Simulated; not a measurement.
The reference is an 8-atom supercell of PbTe in the rock salt structure (space group Fm-3m, No. 225; a = 6.534 Å) at its relaxed geometry.

Level of theory: r2SCAN, PAW, cutoff 500 eV, scalar-relativistic without spin-orbit coupling.

For the base:

| Item | Result |
|---|---|
| Pressure | 0.0 GPa |

One thing is altered: a neutral Li interstitial (started 2.55 Å from the nearest host atom), atoms relaxed at fixed cell, starting from a slightly rattled geometry.

Problem. What happens to the final site of the added atom, largest displacement of a host atom from its site in the perfect cell and pressure?

Solution. The final site of the added atom comes out as 4 Te at 2.73 Å and 4 Pb at 3.10 Å (cubic); the largest displacement of a host atom from its site in the perfect cell is 0.27 Å; the pressure goes from zero to 2.3 GPa.

The cell is small, so the values are those of an ordered compound at a high defect concentration; dilute-limit values will differ. A case with no gap was solved on a k-mesh chosen for an insulator, which is coarse for it. The defect cell was run spin-polarised from non-zero starting moments, which died away: it ends non-magnetic, with 0.0 μB.
